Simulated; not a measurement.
Functionals compared on the (11-21) surface of TiB2 in its 1x1 cell (cut with top plane Ti, bottom plane Ti), outermost plane spacing 0.69 Å in the ideal cut (one of several cuts of this face), with 1 Ti a cell over the bulk's ratio, in the program (plane waves, PAW). The structure was relaxed with PBE; the other rows are single points on it. Cutoff 420 eV (500 eV for r2SCAN).

Slab: 22 atoms, B14Ti8, 9.6 Å thick at the start (thin: gaps and levels are the slab's own); k 9x9x1, smearing 0.1 eV, dipole-corrected; all atoms relaxed; held to the start's symmetry, so lower structures may exist; no spin, no spin-orbit, no U. These notes are the PBE run's.

```tsv
functional	work function of the top face (eV)	rough cost of the single point
PBE	2.95	–
LDA	…	very roughly 50 core-seconds
PBEsol	3.03	about 50 core-seconds (a rough figure)
RPBE	2.81	about 50 core-seconds (a rough figure)
r2SCAN	2.89	about 90 core-seconds (a rough figure)
```

Problem. What belongs in the gaps?

Solution. 
- LDA, work function of the top face (eV): 3.26

The program is a quantum-chemistry and plane-wave code.
